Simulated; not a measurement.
# O on the 1x1 (0001) surface of PdCoO2 (cut with top plane Pd), one in a 1x1 cell, started at the site 'hollow Pd-Pd-Pd over Co at depth 3.0 Å'

Host crystal: PdCoO2, a metal or without a clear band gap (PBE).

Calculation: PBE (plane waves to 420 eV, PAW).

Set-up: 10 atoms, 12.1 Å thick at the start under the adsorbate; mesh 12x12x1; 0.1 eV smearing; dipole correction on; 4 atoms held, the rest relaxed; held to the start's symmetry, so lower structures may exist; no spin (magnetic order not tried), no spin-orbit, no U, no dispersion correction. At the end it is bonded to 3 Pd. In PBE it is, or lies within 0.03 eV of, the lowest of the starts that converged.

```json
{
 "adsorption energy against ½ O2(g)": "-0.26 eV",
 "work_function_of_the_top_face": "6.47 eV",
 "change_of_the_work_function": "1.82 eV",
 "change_of_the_step_from_the_bottom_to_the_top_vacuum_level_against_the_clean_slab": "1.82 eV",
 "energy_released_by_relaxation": "0.28 eV",
 "height of the binding atom over the mean of the host atoms within 0.3 Å of the top one": "1.097 Å",
 "nearest_host_atoms_of_the_binding_atom": "Pd at 1.98 Å, O at 3.80 Å, Co at 4.38 Å",
 "largest_move_of_a_host_atom": "0.23 Å",
 "caution": "the clean host was not checked against rearrangement in a larger or rattled cell",
 "cost": "about 100 core-seconds (a rough figure)"
}
```

A negative adsorption energy means that the adsorbate is more stable on the surface than in its reference.
